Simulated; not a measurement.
Electronic density of states of amorphous germanium oxide (Ge₃₀O₆₀), density 3.63 g/cm³, on a 2×2×2 Γ-centred mesh with a Gaussian width of 0.1 eV; energies count from the Fermi level, whose place inside the gap is arbitrary. Cell and mesh are small, so fine structure isn't converged. Calculation: PBE, scalar-relativistic without spin-orbit coupling (plane waves to 420 eV, PAW). Sampling: a 2×2×2 Γ-centred mesh; Fermi-Dirac width 0.02 eV; no spin polarisation. At PBE the levels at the filled edge of the gap are localised (band-tail or defect states).

It comes from a melt-quench run on a machine-learned potential (CHGNet), relaxed afterwards by DFT. O atoms were pushed apart under 1.9 Å during the dynamics, to hinder bonds among them. The hot cell started wider than the set density and was brought back towards it in steps. It is the lowest in DFT energy of 4 quenches. It is a model cell: composition and starting density were chosen by hand, and all elements were melted together. No dispersion term was used. Its density started from a set value of 3.89 and ended at 3.63 g/cm³. The simulated quench (nominally 84 K/ps over its main leg) is rapid and tends to freeze in more defects than a deposited or slowly cooled glass has. Values belong to this one cell and scatter from quench to quench. The volume was free in the relaxation, at fixed shape. Stress components on the final sampling reach 1.1 GPa.

```json
[
 {"E - EF (eV)": "-12.00", "states/(eV atom)": "0.00"},
 {"E - EF (eV)": "-11.90", "states/(eV atom)": "0.00"},
 {"E - EF (eV)": "-11.80", "states/(eV atom)": "0.00"},
 {"E - EF (eV)": "-11.70", "states/(eV atom)": "0.00"},
 {"E - EF (eV)": "-11.60", "states/(eV atom)": "0.00"},
 {"E - EF (eV)": "-11.50", "states/(eV atom)": "0.00"},
 {"E - EF (eV)": "-11.40", "states/(eV atom)": "0.00"},
 {"E - EF (eV)": "-11.30", "states/(eV atom)": "0.00"},
 {"E - EF (eV)": "-11.20", "states/(eV atom)": "0.00"},
 {"E - EF (eV)": "-11.10", "states/(eV atom)": "0.00"},
 {"E - EF (eV)": "-11.00", "states/(eV atom)": "0.00"},
 {"E - EF (eV)": "-10.90", "states/(eV atom)": "0.00"},
 {"E - EF (eV)": "-10.80", "states/(eV atom)": "0.00"},
 {"E - EF (eV)": "-10.70", "states/(eV atom)": "0.00"},
 {"E - EF (eV)": "-10.60", "states/(eV atom)": "0.00"},
 {"E - EF (eV)": "-10.50", "states/(eV atom)": "0.00"},
 {"E - EF (eV)": "-10.40", "states/(eV atom)": "0.03"},
 {"E - EF (eV)": "-10.30", "states/(eV atom)": "0.10"},
 {"E - EF (eV)": "-10.20", "states/(eV atom)": "0.12"},
 {"E - EF (eV)": "-10.10", "states/(eV atom)": "0.15"},
 {"E - EF (eV)": "-10.00", "states/(eV atom)": "0.20"},
 {"E - EF (eV)": "-9.90", "states/(eV atom)": "0.21"},
 {"E - EF (eV)": "-9.80", "states/(eV atom)": "0.19"},
 {"E - EF (eV)": "-9.70", "states/(eV atom)": "0.20"},
 {"E - EF (eV)": "-9.60", "states/(eV atom)": "0.22"},
 {"E - EF (eV)": "-9.50", "states/(eV atom)": "0.23"},
 {"E - EF (eV)": "-9.40", "states/(eV atom)": "0.19"},
 {"E - EF (eV)": "-9.30", "states/(eV atom)": "0.17"},
 {"E - EF (eV)": "-9.20", "states/(eV atom)": "0.18"},
 {"E - EF (eV)": "-9.10", "states/(eV atom)": "0.18"},
 {"E - EF (eV)": "-9.00", "states/(eV atom)": "0.18"},
 {"E - EF (eV)": "-8.90", "states/(eV atom)": "0.19"},
 {"E - EF (eV)": "-8.80", "states/(eV atom)": "0.16"},
 {"E - EF (eV)": "-8.70", "states/(eV atom)": "0.15"},
 {"E - EF (eV)": "-8.60", "states/(eV atom)": "0.18"},
 {"E - EF (eV)": "-8.50", "states/(eV atom)": "0.22"},
 {"E - EF (eV)": "-8.40", "states/(eV atom)": "0.20"},
 {"E - EF (eV)": "-8.30", "states/(eV atom)": "0.19"},
 {"E - EF (eV)": "-8.20", "states/(eV atom)": "0.17"},
 {"E - EF (eV)": "-8.10", "states/(eV atom)": "0.16"},
 {"E - EF (eV)": "-8.00", "states/(eV atom)": "0.15"},
 {"E - EF (eV)": "-7.90", "states/(eV atom)": "0.12"},
 {"E - EF (eV)": "-7.80", "states/(eV atom)": "0.14"},
 {"E - EF (eV)": "-7.70", "states/(eV atom)": "0.17"},
 {"E - EF (eV)": "-7.60", "states/(eV atom)": "0.16"},
 {"E - EF (eV)": "-7.50", "states/(eV atom)": "0.18"},
 {"E - EF (eV)": "-7.40", "states/(eV atom)": "0.15"},
 {"E - EF (eV)": "-7.30", "states/(eV atom)": "0.14"},
 {"E - EF (eV)": "-7.20", "states/(eV atom)": "0.15"},
 {"E - EF (eV)": "-7.10", "states/(eV atom)": "0.13"},
 {"E - EF (eV)": "-7.00", "states/(eV atom)": "0.10"},
 {"E - EF (eV)": "-6.90", "states/(eV atom)": "0.10"},
 {"E - EF (eV)": "-6.80", "states/(eV atom)": "0.13"},
 {"E - EF (eV)": "-6.70", "states/(eV atom)": "0.17"},
 {"E - EF (eV)": "-6.60", "states/(eV atom)": "0.15"},
 {"E - EF (eV)": "-6.50", "states/(eV atom)": "0.11"},
 {"E - EF (eV)": "-6.40", "states/(eV atom)": "0.11"},
 {"E - EF (eV)": "-6.30", "states/(eV atom)": "0.21"},
 {"E - EF (eV)": "-6.20", "states/(eV atom)": "0.39"},
 {"E - EF (eV)": "-6.10", "states/(eV atom)": "0.52"},
 {"E - EF (eV)": "-6.00", "states/(eV atom)": "0.56"},
 {"E - EF (eV)": "-5.90", "states/(eV atom)": "0.61"},
 {"E - EF (eV)": "-5.80", "states/(eV atom)": "0.63"},
 {"E - EF (eV)": "-5.70", "states/(eV atom)": "0.57"},
 {"E - EF (eV)": "-5.60", "states/(eV atom)": "0.58"},
 {"E - EF (eV)": "-5.50", "states/(eV atom)": "0.61"},
 {"E - EF (eV)": "-5.40", "states/(eV atom)": "0.53"},
 {"E - EF (eV)": "-5.30", "states/(eV atom)": "0.48"},
 {"E - EF (eV)": "-5.20", "states/(eV atom)": "0.43"},
 {"E - EF (eV)": "-5.10", "states/(eV atom)": "0.37"},
 {"E - EF (eV)": "-5.00", "states/(eV atom)": "0.30"},
 {"E - EF (eV)": "-4.90", "states/(eV atom)": "0.27"},
 {"E - EF (eV)": "-4.80", "states/(eV atom)": "0.25"},
 {"E - EF (eV)": "-4.70", "states/(eV atom)": "0.22"},
 {"E - EF (eV)": "-4.60", "states/(eV atom)": "0.17"},
 {"E - EF (eV)": "-4.50", "states/(eV atom)": "0.20"},
 {"E - EF (eV)": "-4.40", "states/(eV atom)": "0.33"},
 {"E - EF (eV)": "-4.30", "states/(eV atom)": "0.38"},
 {"E - EF (eV)": "-4.20", "states/(eV atom)": "0.35"},
 {"E - EF (eV)": "-4.10", "states/(eV atom)": "0.39"},
 {"E - EF (eV)": "-4.00", "states/(eV atom)": "0.44"},
 {"E - EF (eV)": "-3.90", "states/(eV atom)": "0.48"},
 {"E - EF (eV)": "-3.80", "states/(eV atom)": "0.47"},
 {"E - EF (eV)": "-3.70", "states/(eV atom)": "0.51"},
 {"E - EF (eV)": "-3.60", "states/(eV atom)": "0.58"},
 {"E - EF (eV)": "-3.50", "states/(eV atom)": "0.60"},
 {"E - EF (eV)": "-3.40", "states/(eV atom)": "0.63"},
 {"E - EF (eV)": "-3.30", "states/(eV atom)": "0.66"},
 {"E - EF (eV)": "-3.20", "states/(eV atom)": "0.73"},
 {"E - EF (eV)": "-3.10", "states/(eV atom)": "0.72"},
 {"E - EF (eV)": "-3.00", "states/(eV atom)": "0.68"},
 {"E - EF (eV)": "-2.90", "states/(eV atom)": "0.75"},
 {"E - EF (eV)": "-2.80", "states/(eV atom)": "0.84"},
 {"E - EF (eV)": "-2.70", "states/(eV atom)": "0.99"},
 {"E - EF (eV)": "-2.60", "states/(eV atom)": "1.19"},
 {"E - EF (eV)": "-2.50", "states/(eV atom)": "1.28"},
 {"E - EF (eV)": "-2.40", "states/(eV atom)": "1.31"},
 {"E - EF (eV)": "-2.30", "states/(eV atom)": "1.40"},
 {"E - EF (eV)": "-2.20", "states/(eV atom)": "1.46"},
 {"E - EF (eV)": "-2.10", "states/(eV atom)": "1.41"},
 {"E - EF (eV)": "-2.00", "states/(eV atom)": "1.40"},
 {"E - EF (eV)": "-1.90", "states/(eV atom)": "1.39"},
 {"E - EF (eV)": "-1.80", "states/(eV atom)": "1.33"},
 {"E - EF (eV)": "-1.70", "states/(eV atom)": "1.15"},
 {"E - EF (eV)": "-1.60", "states/(eV atom)": "0.90"},
 {"E - EF (eV)": "-1.50", "states/(eV atom)": "0.59"},
 {"E - EF (eV)": "-1.40", "states/(eV atom)": "0.24"},
 {"E - EF (eV)": "-1.30", "states/(eV atom)": "0.03"},
 {"E - EF (eV)": "-1.20", "states/(eV atom)": "0.00"},
 {"E - EF (eV)": "-1.10", "states/(eV atom)": "0.00"},
 {"E - EF (eV)": "-1.00", "states/(eV atom)": "0.00"},
 {"E - EF (eV)": "-0.90", "states/(eV atom)": "0.00"},
 {"E - EF (eV)": "-0.80", "states/(eV atom)": "0.00"},
 {"E - EF (eV)": "-0.70", "states/(eV atom)": "0.00"},
 {"E - EF (eV)": "-0.60", "states/(eV atom)": "0.00"},
 {"E - EF (eV)": "-0.50", "states/(eV atom)": "0.00"},
 {"E - EF (eV)": "-0.40", "states/(eV atom)": "0.00"},
 {"E - EF (eV)": "-0.30", "states/(eV atom)": "0.00"},
 {"E - EF (eV)": "-0.20", "states/(eV atom)": "0.00"},
 {"E - EF (eV)": "-0.10", "states/(eV atom)": "0.00"},
 {"E - EF (eV)": "0.00", "states/(eV atom)": "0.00"},
 {"E - EF (eV)": "0.10", "states/(eV atom)": "0.00"},
 {"E - EF (eV)": "0.20", "states/(eV atom)": "0.00"},
 {"E - EF (eV)": "0.30", "states/(eV atom)": "0.00"},
 {"E - EF (eV)": "0.40", "states/(eV atom)": "0.00"},
 {"E - EF (eV)": "0.50", "states/(eV atom)": "0.00"},
 {"E - EF (eV)": "0.60", "states/(eV atom)": "0.00"},
 {"E - EF (eV)": "0.70", "states/(eV atom)": "0.00"},
 {"E - EF (eV)": "0.80", "states/(eV atom)": "0.00"},
 {"E - EF (eV)": "0.90", "states/(eV atom)": "0.00"},
 {"E - EF (eV)": "1.00", "states/(eV atom)": "0.00"},
 {"E - EF (eV)": "1.10", "states/(eV atom)": "0.00"},
 {"E - EF (eV)": "1.20", "states/(eV atom)": "0.00"},
 {"E - EF (eV)": "1.30", "states/(eV atom)": "0.01"},
 {"E - EF (eV)": "1.40", "states/(eV atom)": "0.01"},
 {"E - EF (eV)": "1.50", "states/(eV atom)": "0.01"},
 {"E - EF (eV)": "1.60", "states/(eV atom)": "0.00"},
 {"E - EF (eV)": "1.70", "states/(eV atom)": "0.01"},
 {"E - EF (eV)": "1.80", "states/(eV atom)": "0.03"},
 {"E - EF (eV)": "1.90", "states/(eV atom)": "0.05"},
 {"E - EF (eV)": "2.00", "states/(eV atom)": "0.05"},
 {"E - EF (eV)": "2.10", "states/(eV atom)": "0.09"},
 {"E - EF (eV)": "2.20", "states/(eV atom)": "0.07"},
 {"E - EF (eV)": "2.30", "states/(eV atom)": "0.04"},
 {"E - EF (eV)": "2.40", "states/(eV atom)": "0.09"},
 {"E - EF (eV)": "2.50", "states/(eV atom)": "0.11"},
 {"E - EF (eV)": "2.60", "states/(eV atom)": "0.09"},
 {"E - EF (eV)": "2.70", "states/(eV atom)": "0.08"},
 {"E - EF (eV)": "2.80", "states/(eV atom)": "0.09"},
 {"E - EF (eV)": "2.90", "states/(eV atom)": "0.14"},
 {"E - EF (eV)": "3.00", "states/(eV atom)": "0.15"},
 {"E - EF (eV)": "3.10", "states/(eV atom)": "0.11"},
 {"E - EF (eV)": "3.20", "states/(eV atom)": "0.11"},
 {"E - EF (eV)": "3.30", "states/(eV atom)": "0.14"},
 {"E - EF (eV)": "3.40", "states/(eV atom)": "0.16"},
 {"E - EF (eV)": "3.50", "states/(eV atom)": "0.17"},
 {"E - EF (eV)": "3.60", "states/(eV atom)": "0.19"},
 {"E - EF (eV)": "3.70", "states/(eV atom)": "0.22"},
 {"E - EF (eV)": "3.80", "states/(eV atom)": "0.22"},
 {"E - EF (eV)": "3.90", "states/(eV atom)": "0.17"},
 {"E - EF (eV)": "4.00", "states/(eV atom)": "0.14"},
 {"E - EF (eV)": "4.10", "states/(eV atom)": "0.19"},
 {"E - EF (eV)": "4.20", "states/(eV atom)": "0.21"},
 {"E - EF (eV)": "4.30", "states/(eV atom)": "0.17"},
 {"E - EF (eV)": "4.40", "states/(eV atom)": "0.17"},
 {"E - EF (eV)": "4.50", "states/(eV atom)": "0.20"},
 {"E - EF (eV)": "4.60", "states/(eV atom)": "0.23"},
 {"E - EF (eV)": "4.70", "states/(eV atom)": "0.19"},
 {"E - EF (eV)": "4.80", "states/(eV atom)": "0.15"},
 {"E - EF (eV)": "4.90", "states/(eV atom)": "0.16"},
 {"E - EF (eV)": "5.00", "states/(eV atom)": "0.23"},
 {"E - EF (eV)": "5.10", "states/(eV atom)": "0.22"},
 {"E - EF (eV)": "5.20", "states/(eV atom)": "0.19"},
 {"E - EF (eV)": "5.30", "states/(eV atom)": "0.21"},
 {"E - EF (eV)": "5.40", "states/(eV atom)": "0.24"},
 {"E - EF (eV)": "5.50", "states/(eV atom)": "0.20"},
 {"E - EF (eV)": "5.60", "states/(eV atom)": "0.17"},
 {"E - EF (eV)": "5.70", "states/(eV atom)": "0.19"},
 {"E - EF (eV)": "5.80", "states/(eV atom)": "0.18"},
 {"E - EF (eV)": "5.90", "states/(eV atom)": "0.15"},
 {"E - EF (eV)": "6.00", "states/(eV atom)": "0.17"},
 {"E - EF (eV)": "6.10", "states/(eV atom)": "0.25"},
 {"E - EF (eV)": "6.20", "states/(eV atom)": "0.27"},
 {"E - EF (eV)": "6.30", "states/(eV atom)": "0.29"},
 {"E - EF (eV)": "6.40", "states/(eV atom)": "0.36"},
 {"E - EF (eV)": "6.50", "states/(eV atom)": "0.40"},
 {"E - EF (eV)": "6.60", "states/(eV atom)": "0.43"},
 {"E - EF (eV)": "6.70", "states/(eV atom)": "0.44"},
 {"E - EF (eV)": "6.80", "states/(eV atom)": "0.49"},
 {"E - EF (eV)": "6.90", "states/(eV atom)": "0.53"},
 {"E - EF (eV)": "7.00", "states/(eV atom)": "0.56"},
 {"E - EF (eV)": "7.10", "states/(eV atom)": "0.54"},
 {"E - EF (eV)": "7.20", "states/(eV atom)": "0.51"},
 {"E - EF (eV)": "7.30", "states/(eV atom)": "0.46"}
]
```

The level gap on this mesh is 2.83 eV; the broadening fills part of it in the curve.
